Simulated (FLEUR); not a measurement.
A user runs FLEUR on SrZrO3 (Pm-3m, 5 atoms in the cell) and asks whether the run is sound. The aim is a self-consistent single point with DFT, PBEsol, all-electron FLAPW (FLEUR), scalar-relativistic valence.

Cell that was meant: a = 4.1976 Å, b = 4.1976 Å, c = 4.1976 Å, α = 90.00°, β = 90.00°, γ = 90.00°.

Part of the input:

```xml
            <coreConfig>(1s1/2) (2s1/2) (2p1/2) (2p3/2) (3s1/2) (3p1/2) (3p3/2) (3d3/2) (3d5/2)</coreConfig>
            <valenceConfig>(4s1/2) (4p1/2) (4p3/2) (5s1/2)</valenceConfig>
         </electronConfig>
         <energyParameters s="5" p="6" d="4" f="4"/>
         <lo type="SCLO" l="0" n="4" eDeriv="0"/>
         <lo type="SCLO" l="1" n="4" eDeriv="0"/>
      </species>
[...]
            <stateOccupation state="(4d3/2)" spinUp="0.4" spinDown="0.4"/>
            <stateOccupation state="(4d5/2)" spinUp="0.6" spinDown="0.6"/>
         </electronConfig>
         <energyParameters s="5" p="6" d="4" f="4"/>
         <lo type="SCLO" l="0" n="4" eDeriv="0"/>
         <lo type="SCLO" l="1" n="4" eDeriv="0"/>
      </species>
[...]
            <stateOccupation state="(2p1/2)" spinUp="0.6666666666667" spinDown="0.6666666666667"/>
            <stateOccupation state="(2p3/2)" spinUp="1.3333333333333" spinDown="1.3333333333333"/>
         </electronConfig>
         <energyParameters s="2" p="3" d="3" f="4"/>
      </species>
   </atomSpecies>
   <atomGroups>
```

The program printed (abridged):

```
      Welcome to FLEUR        (www.flapw.de)
      MaX-Release 8.1          (www.max-centre.eu)

 ========== k-point set info ==========
 Selected k-point list: default-1
 k-point list type: mesh
 5 x 5 x 5
 Number of k points: 10

 ------------Calculation Setup---------------------------
           1           2           5          10
 Number of basis functions:          864
 Iteration:     1   Distance:      22.47592673 me/bohr^3
 Iteration:     2   Distance:      18.89732802 me/bohr^3
 Iteration:     3   Distance:       7.28165784 me/bohr^3
 Iteration:     4   Distance:       8.76590118 me/bohr^3
 Iteration:     5   Distance:       1.19561125 me/bohr^3
   [... 8 lines left out ...]
 Iteration:    14   Distance:       0.00034459 me/bohr^3
 Iteration:    15   Distance:       0.00004197 me/bohr^3
 Iteration:    16   Distance:       0.00001404 me/bohr^3
 Iteration:    17   Distance:       0.00000866 me/bohr^3
 Run finished successfully
 Stop message:
   Structural relaxation: Done

[file out, last iteration]
             iter=     18
[...]
          total density-effective poten   -1.1318105564E+04
          total charge density-energy d   -2.4050196299E+02
 Updated energy parameters for spin:           1
[...]
 fermi energy and band-weighting factors:

[...]
FERMIE:
          first approx. to ef    (T=0)  :   0.283443 htr   (energy of the highest occ. eigenvalue)
          number of occ. states  (T=0)  :        200
          first approx. to seigv (T=0)  :  -8.116189 htr
          sum of weights of occ. states :  20.000000
          sum of semicore charge        :   0.000000 e
FERHIS:  Fermi-Energy by histogram:
          bandgap                     :   0.121909 htr
   [... lines left out ...]
          charge neutrality (T=0)     :   0.000000    (zero if the highest occ. eigenvalue is "entirely" occupied)
 Direct bandgap for spin            1 :   0.13055911709257451       Htr
 ---->    free energy=                     -7000.5179829515 htr
   [... lines left out ...]
                       FX_TOT= 0.000000 FY_TOT= 0.000000 FZ_TOT= 0.000000
 TOTAL FORCE FOR ATOM TYPE=  2  X=  0.000   Y=  0.000   Z=  0.000
                       FX_TOT= 0.000000 FY_TOT= 0.000000 FZ_TOT= 0.000000
 TOTAL FORCE FOR ATOM TYPE=  3  X=  0.000   Y=  3.966   Z=  0.000
                       FX_TOT= 0.000000 FY_TOT= 0.000000 FZ_TOT= 0.000000
 Structural relaxation: Done
```

FLEUR gives forces in its relaxation mode, with a further iteration, so its stop message speaks of a relaxation.

### Question
Is anything amiss in this input, and did it matter?

### Answer
The run is not sound. The fault is an energy parameter on the wrong branch. The radial functions are then built about the energy of another principal quantum number. To fix it, restore the quantum number of the valence shell. The run converged in 17 iterations without an error; against the sound input the free energy goes down by 10.6 meV/atom.

The sound input it was made from differs as follows (other fixes are possible):
```diff
-         <energyParameters s="5" p="6" d="4" f="4"/>
+         <energyParameters s="5" p="5" d="4" f="4"/>
-         <energyParameters s="5" p="6" d="4" f="4"/>
+         <energyParameters s="5" p="5" d="4" f="4"/>
-         <energyParameters s="2" p="3" d="3" f="4"/>
+         <energyParameters s="2" p="2" d="3" f="4"/>
```

With that input, the run converged in 18 iterations: free energy E − TS -190493.7460 eV (DFT, PBEsol, all-electron FLAPW (FLEUR), scalar-relativistic valence).

On the sound input: the starting cell comes from a database of computed structures (which also holds hypothetical and non-ambient phases and stackings), without a prior relaxation at this level. Values depend on the basis (sphere radii, cutoffs, local orbitals), which need not be converged. The log's line on a gap gives a spacing of levels on this mesh, which the program prints for metals too.
